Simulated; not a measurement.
Consider ZnAu in the CsCl type structure (space group Pm-3m, No. 221; a = 3.187 Å; relaxed with 0.1 eV smearing). Axes: x, y, z lie along the cube axes.

Method: PBE (plane waves to 420 eV, PAW, spin-orbit coupling left out).

Strains are applied to the cell and any free atomic positions relax; under biaxial strain the out-of-plane vector relaxes too.

One change was made to it. Results:

```json
[
 {"quantity": "energy relative to the base (free energy F)", "base": "0 meV/atom", "after": "+0.3 meV/atom"},
 {"quantity": "pressure (mean of the normal stresses, compression positive)", "base": "0.0 GPa", "after": "0.5 GPa"}
]
```

Task: Which of these changes matches the shifts?
A. biaxial strain −0.42 %, plane normal [111], relaxed out of plane
B. biaxial strain +1.25 %, plane normal [111], relaxed out of plane
C. biaxial strain −2.50 %, plane normal [111], relaxed out of plane
D. biaxial strain +0.42 %, plane normal [111], relaxed out of plane

Result: A, biaxial strain −0.42 %, plane normal [111], relaxed out of plane. For comparison, the pressure in the other runs: biaxial strain +1.25 %, plane normal [111], relaxed out of plane gives -1.5 GPa; biaxial strain −2.50 %, plane normal [111], relaxed out of plane gives 3.0 GPa; biaxial strain +0.42 %, plane normal [111], relaxed out of plane gives -0.5 GPa.

Stability against distortions was not tested.

The program is a code for electronic structure.
